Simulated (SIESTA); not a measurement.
**SIESTA run on CoGa (P1, 2 atoms in the cell): self-consistent single point**

Method of the run: GGA PBE, numerical atomic orbitals DZP, PseudoDojo PBE standard norm-conserving potentials (rewritten from UPF to PSML) (SIESTA).

Input as run:

```
# files in the folder: Ga.psml Co.psml (PseudoDojo PBE standard)
SystemName  CoGa
SystemLabel siesta

NumberOfAtoms                2
NumberOfSpecies              2
%block ChemicalSpeciesLabel
  1 31 Ga
  2 27 Co
%endblock ChemicalSpeciesLabel
LatticeConstant              2.880000 Ang
%block LatticeVectors
     1.000000000    0.000000000    0.000000000
     0.000000000    1.000000000    0.000000000
     0.000000000    0.000000000    1.000000000
%endblock LatticeVectors
AtomicCoordinatesFormat      ScaledCartesian
%block AtomicCoordinatesAndAtomicSpecies
     0.496818000    0.532306000    0.488319000  1
     0.003182000   -0.032306000    0.011681000  2
%endblock AtomicCoordinatesAndAtomicSpecies

XC.functional                GGA
XC.authors                   PBE
PAO.BasisSize                DZP
PAO.EnergyShift              0.005 Ry
MeshCutoff                   350 Ry
%block kgrid.MonkhorstPack
    9   0   0  0.0
    0   9   0  0.0
    0   0   9  0.0
%endblock kgrid.MonkhorstPack
OccupationFunction           MP
OccupationMPOrder            0
ElectronicTemperature        1160.45 K

MaxSCFIterations             150
SCF.Mixer.Method             Pulay
SCF.Mixer.Weight             0.1
SCF.Mixer.History            8
SCF.DM.Tolerance             1.0E-04
Diag.ParallelOverK           true
WriteForces                  true
Charge.Mulliken              end
```

Output, abridged:

```
reinit: Reading from file input.fdf

reinit: System Name: CoGa
reinit: System Label: siesta

coor:   Atomic-coordinates input format  =     Cartesian coordinates
coor:                                          (in units of alat)

siesta: Atomic coordinates (Bohr) and species
siesta:      2.70389   2.89703   2.65763  1        1
siesta:      0.01732  -0.17582   0.06357  2        2

siesta: System type = bulk

initatomlists: Number of atoms, orbitals, and projectors:      2    37    36

siesta: ******************** Simulation parameters ****************************
redata: Spin configuration                          = none
redata: Time-Reversal Symmetry                      = T
redata: Number of Atomic Species                    =        2
redata: Mesh Cutoff                                 =   350.0000 Ry
redata: Net charge of the system                    =     0.0000 |e|
redata: Min. number of SCF Iter                     =        0
redata: Max. number of SCF Iter                     =      150
redata: SCF convergence failure will abort job
redata: SCF mix quantity                            = Hamiltonian
redata: Mix DM or H after convergence               =   F
redata: Recompute H after scf cycle                 =   F
redata: Mix DM in first SCF step                    =   T
redata: No kicks to SCF
redata: DM Mixing Weight for Kicks                  =     0.5000
redata: Require Harris convergence for SCF          =   F
redata: Harris energy tolerance for SCF             =     0.000100 eV
redata: Require DM convergence for SCF              =   T
redata: DM tolerance for SCF                        =     0.000100
redata: Require EDM convergence for SCF             =   F
redata: EDM tolerance for SCF                       =     0.001000 eV
redata: Require H convergence for SCF               =   T
redata: Hamiltonian tolerance for SCF               =     0.001000 eV
   [... lines left out ...]
diag: Used triangular part                          = Lower
diag: Absolute tolerance                            =  0.100E-15
diag: Orthogonalization factor                      =  0.100E-05
diag: Memory factor                                 =  1.0000

superc: Internal auxiliary supercell:     7 x     7 x     7  =     343
superc: Number of atoms, orbitals, and projectors:    686  12691  12348

                        Single-point calculation

superc: Internal auxiliary supercell:     7 x     7 x     7  =     343
superc: Number of atoms, orbitals, and projectors:    686  12691  12348

outcell: Unit cell vectors (Ang):
        2.880000    0.000000    0.000000
        0.000000    2.880000    0.000000
        0.000000    0.000000    2.880000

outcell: Cell vector modules (Ang)   :    2.880000    2.880000    2.880000
outcell: Cell angles (23,13,12) (deg):     90.0000     90.0000     90.0000
outcell: Cell volume (Ang**3)        :     23.8879
new_DM -- step:     1
Initializing Density Matrix...

Attempting to read DM from file... Failed...
DM filled with atomic data:

InitMesh: MESH = 36 x 36 x 36 = 46656
InitMesh: Mesh cutoff (required, used) =   350.000   431.839 Ry

stepf: Methfessel-Paxton step function
       Using Hermite-Gauss polynomials of order  0
        iscf     Eharris(eV)        E_KS(eV)     FreeEng(eV)     dDmax    Ef(eV) dHmax(eV)
   scf:    1    -6230.842182    -6243.074420    -6243.078651  2.390255 -4.229736  8.068379
   scf:    2    -6244.810099    -6244.112510    -6244.117704  0.272746 -4.728048  3.778742
   scf:    3    -6244.481720    -6244.387287    -6244.393638  0.274190 -5.080789  2.449278
   scf:    4    -6244.549477    -6244.482873    -6244.489456  0.404267 -5.142876  0.213609
   scf:    5    -6244.483674    -6244.483333    -6244.489949  0.006797 -5.152357  0.128587
   scf:    6    -6244.483596    -6244.483506    -6244.490208  0.005851 -5.166741  0.028875
   scf:    7    -6244.483427    -6244.483471    -6244.490166  0.002131 -5.164974  0.044719
   scf:    8    -6244.483523    -6244.483513    -6244.490226  0.002874 -5.169673  0.007331
   scf:    9    -6244.483510    -6244.483512    -6244.490227  0.000156 -5.170397  0.001913
   scf:   10    -6244.483512    -6244.483512    -6244.490227  0.000359 -5.170609  0.001071
   scf:   11    -6244.483511    -6244.483512    -6244.490227  0.000030 -5.170761  0.000021
SCF Convergence by DM+H criterion
max |DM_out - DM_in|         :     0.0000296631
max |H_out - H_in|      (eV) :     0.0000212597
SCF cycle converged after 11 iterations

Using DM_out to compute the final energy and forces

siesta: E_KS(eV) =            -6244.4835

siesta: E_KS - E_eggbox =     -6244.4835

siesta: Atomic forces (eV/Ang):
     1    0.133244   -1.236694    0.506897
     2   -0.136223    1.240032   -0.509279
   Tot   -0.002978    0.003338   -0.002381
   Max    1.240032
   Res    0.776714    sqrt( Sum f_i^2 / 3N )
   Max    1.240032    constrained

Stress tensor Voigt[x,y,z,yz,xz,xy] (kbar):      -57.64      -31.41      -54.68       25.15       -4.07        8.40
(Free)E + p*V (eV/cell)    -6243.7759
Target enthalpy (eV/cell)    -6244.4902

siesta: Program's energy decomposition (eV):
siesta: Ebs     =      -882.489270
siesta: Eions   =      7358.180042
siesta: Ena     =       416.963202
siesta: Ekin    =      3560.977094
siesta: Enl     =     -1553.993605
siesta: Eso     =         0.000000
siesta: Edftu   =         0.000000
siesta: DEna    =        24.343493
siesta: DUscf   =         0.573703
siesta: DUext   =         0.000000
siesta: Ex      =     -1269.262305
siesta: Ec      =       -65.905052
siesta: Exc     =     -1335.167357
siesta: Eharris =     -6244.483511
siesta: Etot    =     -6244.483512
siesta: FreeEng =     -6244.490227

siesta: Atomic forces (eV/Ang):
siesta:      1    0.133244   -1.236694    0.506897
siesta:      2   -0.136223    1.240032   -0.509279
siesta: ----------------------------------------
siesta:    Tot   -0.002978    0.003338   -0.002381

siesta: Stress tensor (static) (eV/Ang**3):
siesta:    -0.035976    0.005242   -0.002543
siesta:     0.005242   -0.019607    0.015698
siesta:    -0.002543    0.015698   -0.034128

siesta: Cell volume =         23.887872 Ang**3

siesta: Pressure (static):
siesta:                Solid            Molecule  Units
siesta:           0.00032569          0.00049662  Ry/Bohr**3
siesta:           0.02990376          0.04559752  eV/Ang**3
siesta:          47.91110571         73.05528549  kBar

mulliken: Atomic and Orbital Populations:

Species: Ga
Atom  Qatom  Qorb
               4s      4s      4py     4pz     4px     4py     4pz     4px
               3dxy    3dyz    3dz2    3dxz    3dx2-y2 4dxy    4dyz    4dz2
               4dxz    4dx2-y2
   1 13.725   1.773  -0.219   0.010   0.025   0.028   0.607   0.613   0.613
              1.993   1.993   2.001   1.992   2.001   0.140   0.140  -0.064

              0.141  -0.061

Species: Co
Atom  Qatom  Qorb
               3s      4s      4s      3py     3pz     3px     4py     4pz
               4px     3dxy    3dyz    3dz2    3dxz    3dx2-y2 3dxy    3dyz
               3dz2    3dxz    3dx2-y2
   2 16.275   1.898  -0.289   0.150   1.999   1.998   1.998   0.249   0.245
              0.245   1.840   1.840   1.640   1.845   1.636  -0.192  -0.192

             -0.220  -0.197  -0.217

mulliken: Qtot =       30.000

Mulliken Atomic Populations:
Atom #   charge [q] valence [e]  Species
     1    -0.725241   13.725241  Ga
     2     0.725241   16.274759  Co
 Total    -0.000000
```

The run converged in 11 iterations.

The starting cell has typed, rounded lattice constants, without a prior relaxation at this level. Its atoms were displaced at random from the sites of space group no. 221. Spin polarisation is off. Values carry the incompleteness of an atom-centred basis. With a pressure of about 5 GPa the cell is away from its equilibrium volume at this level. Forces in this geometry exceed 1 eV/Å.

Cost on one core of a shared machine: roughly 40 s.
